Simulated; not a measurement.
Base system: GeTe (space group R3m, No. 160; layered).

```
CELL_PARAMETERS angstrom
      2.09351     1.20869     3.68680
     -2.09351     1.20869     3.68680
      0.00000    -2.41737     3.68680
ATOMIC_POSITIONS crystal
  Ge 0.23184 0.23184 0.23184
  Te 0.76816 0.76816 0.76816
```

Cartesian axes are those of the cell as printed.

Level of theory: DFT with r2SCAN, PAW potentials and a 500 eV plane-wave cutoff, spin-orbit coupling left out.

Before the change:

| Property | Value |
|---|---|
| Shortest interatomic distance | 2.815 Å |

It is then changed as follows: a pure shear with ε_yz = ε_zy = -0.0124, atoms relaxed at fixed cell.

Task: What does the calculation give for the energy relative to the base, stress, largest internal atomic displacement and shortest interatomic distance after the change?

Result: The energy increases by 1.5 meV/atom; the stress (xx, yy, zz, yz, xz, xy; compression positive) comes out as (-0.41, 0.56, 0.04, 0.70, 0.00, 0.00) GPa; the largest internal atomic displacement is 0.026 Å; the shortest interatomic distance drops by 0.0064 Å to 2.808 Å.

The cells carry an imposed strain or load. Stability against distortions was not tested. No dispersion term is included, though the crystal is made of layers, chains or molecules, so its spacings can come out too wide.
